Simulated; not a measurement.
Point defect Mg_Si in beta Si3N4

Method: PBE, PAW (plane waves to 420 eV). The supercell holds 84 host sites (1×1×3 repeats of the orthorhombic cell, which is twice the primitive hexagonal one), with a 2×2×2 shifted k-point sampling for the final energies. Site at the start: the Si(2,4-fold) site. Finite-size correction: monopole term and site-potential alignment. Dielectric constants: PBE linear response of the host. Host gap at this level: 4.25 eV. A cell of this size leaves errors of a few tenths of an eV. The semilocal functional narrows the gap, so deep levels can fall outside it. Spin–orbit coupling is left out. Each state is the lowest found from its start.

Formation energies E_f are given with the Fermi level at the valence-band maximum. Chemical conditions: Si-rich (Δμ(Si) = 0.00 eV, Δμ(Mg) = -0.24 eV, bounded by antifluorite Mg2Si; only phases computed here count, gases as isolated molecules at 0 K). Reference phases: Mg: hcp Mg, Si: silicon.

```
charge         moment (μB)  largest move off a lattice site (Å)  image correction with alignment (eV)  E_f, Si-rich (eV)  above the lowest spin state (eV)
------  ------------------  -----------------------------------  ------------------------------------  -----------------  --------------------------------
+1*                    1.0                                 0.21                                     –                  –                              0.00
0†                     2.0                                 0.21                                  0.00               4.94                              0.00
0†      not spin-polarised                                 0.22                                  0.00               5.06                              0.12
−1                     1.0                                 0.22                                  0.25               5.09                              0.00
−2      not spin-polarised                                 0.22                                  0.87               5.78                              0.00
```

* At this level the carrier isn't localised at the defect: at charge +1 holes occupy the valence band. Such a state is shallow or no state of the defect, and this cell gives it no level.

† Not settled in this cell, so no level is given: charge 0: carriers not clearly localised.

Transition levels above the valence-band maximum: ε(−1/−2) = 0.69 eV. With a charge missing or unsettled, these needn't be thermodynamic levels.

Flagged in the runs: a doubtful potential alignment, a host whose relaxation on this sampling wasn't shown to rest, a strain field that reaches the edge of the cell.

All states together cost roughly 4 core-hours.
